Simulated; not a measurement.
Mn₃N₂ (space group P-3m1, No. 164; ferrimagnetic)

Mn3N2 is taken in a hypothetical trigonal structure, space group P-3m1 (No. 164), Pearson symbol hP5; the known compound is tetragonal, derived from rocksalt with ordered nitrogen vacancies. Conventional cell: a = b = 2.8350 Å, c = 6.3320 Å, α = β = 90.00°, γ = 120.00°. Mn1 on 2d is coordinated by 3 N at 1.874 Å (trigonal pyramidal). Mn2 on 1a is coordinated by 6 N at 2.049 Å (octahedral). N on 2d sees 3 Mn at 1.874 Å and 3 Mn at 2.049 Å (octahedral). (Neighbours: up to the widest gap in distance over summed covalent radii, below 1.35, at either atom; cation-cation and far metal-metal contacts left out.)

All numbers come from PBEsol, no spin-orbit coupling. k-mesh 19×19×8 (Γ-centred); smearing 0.05 eV (Fermi–Dirac).

```yaml
volume_per_atom: 8.81 Å³
density: 7.26 g/cm³
band_gap: zero
magnetic_state: ferrimagnetic
total_energy: -2472.916 eV/atom (σ→0; compares only within this code and set-up)
```

Other magnetic orders of this structure were not ruled out. Stability against distortions was not tested. Seeded moments were not kept for the base. The base started in C2/m and relaxed to P-3m1 at this level.
